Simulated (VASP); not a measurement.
**AlN: energy against volume**

AlN (zinc blende, F-43m, 10.415 Å³/atom and stress up to 0.02 GPa in the relaxed cell, cube axes along x, y and z) under an equal strain ε along all three axes. r2SCAN in VASP (plane waves, PAW), 600 eV, 12×12×12 Γ-centred mesh, Gaussian smearing 0.05 eV; ions are relaxed, or left where forces stay under 0.02 eV/Å, within the symmetry of each cell.

Here V stands for volume and E for E less E0.

```csv
volume (Å³/atom),E less E0 (meV/atom),pressure (GPa)
9.505,?,?
9.802,26.92,14.45
9.953,15.07,10.49
10.105,6.75,6.77
10.259,1.67,3.27
10.415,0.00,-0.02
10.572,1.45,-3.10
10.730,5.88,-6.00
10.890,13.18,-8.72
11.052,23.21,-11.25
```

**Question.** Fit E against V with the third-order Birch-Murnaghan form, a cubic in V^(-2/3), and predict the withheld value at V = 9.505.

**Answer.** With u = V^(-2/3) - 0.210, the rows have u = 0.008335, 0.006121, 0.003948, 0.001802, -0.000318, -0.002399, -0.004442, -0.006461, -0.008455. Least squares gives E = 0.075 + 279.72·u + 355104·u² - 227457·u³. Residuals (row less fit): -0.025, 0.030, 0.050, -0.061, -0.022, -0.001, 0.021, 0.027, -0.023; standard error 0.044 (degrees of freedom: 5). Its minimum lies at u = -0.000394, so V0 = (0.209606)^(-3/2) = 10.42. There d²E/du² = 710700, so B0 = (4/9) × 10.42^(-7/3) × 710700 × 0.160218 = 213 GPa (the last factor turns the table's units into GPa). At the withheld row, u = 0.012860, so E = 0.075 + 279.72 × 0.012860 + 355104 × 0.012860² - 227457 × 0.012860³ = 61.915 meV/atom. The calculation gives 61.79 meV/atom, 0.125 meV/atom below the prediction (0.2 % of the range of E in the table). The row lies outside the fitted rows, so this is an extrapolation. From the scatter of the fitted rows alone, a prediction at this place has a standard error of 0.214 meV/atom, so the miss is 0.6 times that.

Other structures, which can take over under pressure, weren't tried. The same form fitted to the pressure column gives B0' = 3.9. AlN is here a metastable form; wurtzite is the usual one. Rows are the converged runs of the series near zero and its far end; series whose fitted rows scatter by over a few per cent of the range, as at a crossing or softening among them, aren't shown in this form.
